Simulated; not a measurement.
Rock-salt TbN, treated with r²SCAN+rVV10 (plane waves, PAW).

Numerical settings: plane-wave cutoff 560 eV, 20×20×20 k mesh, Fermi–Dirac smearing 0.05 eV, spin-polarised with parallel moments, scalar-relativistic PAW data made under PBE.

Energies at three volumes about the minimum:

```json
[
 {"V (Å³/atom)": "14.201", "E − E_lowest (meV/atom)": "2.98"},
 {"V (Å³/atom)": "14.490", "E − E_lowest (meV/atom)": "0.00"},
 {"V (Å³/atom)": "14.780", "E − E_lowest (meV/atom)": "2.76"}
]
```

Fit a parabola by hand: where is the minimum, and what is the bulk modulus?

Slopes: (0.00 − 2.98)/(14.490 − 14.201) = -10.311 and (2.76 − 0.00)/(14.780 − 14.490) = 9.517 meV/Å³. Curvature E″ = 2 × (9.517 − (-10.311))/(14.780 − 14.201) = 68.491 meV/Å⁶. From the middle of the first interval, the slope vanishes at V0 = 14.3455 − (-10.311)/68.491 = 14.496 Å³/atom. B = V0 E″ = 14.496 × 68.491 meV/Å³ × 0.1602 GPa per meV/Å³ = 159 GPa. The full Birch–Murnaghan fit to all volumes gives V0 = 14.491 Å³/atom and B0 = 158 GPa.

Measured, for comparison: equilibrium volume per atom 14.90 Å³/atom (temperature not stated, no zero-point or thermal correction; as tabulated in Natali et al. (2013), arXiv:1208.2410). Computed (rounded) less measured: equilibrium volume per atom -2.8 %.

Note: the magnetic order was assumed, not searched for or taken from measurement; the 4f shell is treated without U or exact exchange, so its levels and filling can be wrong.

The program is a quantum-chemistry and plane-wave code.
